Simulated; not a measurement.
Alloy series in AlAs

The reference is AlAs in the zinc blende structure (space group F-43m, No. 216; a = 5.728 Å).

The other end (x = 1) is AlGa in the zinc blende structure (space group F-43m, No. 216; a hypothetical phase, not in the database extracts checked): 25.92 Å³/atom, gap zero; this end may not be an ambient phase.

Ga replaces a fraction x of As; each row is one arrangement (x, atoms in the cell, starting space group or random), fully relaxed.

All numbers come from an electronic-structure code, PBE, PAW, cutoff 420 eV, no SOC.

Notes on the quantities. mixing energy: to 0.01 eV only: unlike meshes or grids; against an end that may be hypothetical.

```csv
case,shortest interatomic distance,mixing energy
base,248.0 pm,–
"x(Ga) = 0.333, 6 atoms, P3m1",245.2 pm,0.00 eV/atom
"x(Ga) = 0.5, 8 atoms, Cm",242.4 pm,-0.06 eV/atom
"x(Ga) = 0.5, 8 atoms, R3m",243.0 pm,-0.02 eV/atom
"x(Ga) = 0.667, 6 atoms, P3m1",240.7 pm,-0.06 eV/atom
```

Each cell is one ordered arrangement of few atoms, which overstates ordering effects compared with a random alloy. Whether these cells are dynamically stable was not tested. All final runs are without spin polarisation. Both cells at x(Ga) = 0.5 (Cm and R3m) and the one at x(Ga) = 0.667 relaxed so far that they are no longer zinc blende; in the Cm cell, Ga atoms have moved together into Ga–Ga bonds. Their mixing energies therefore include this change of structure.
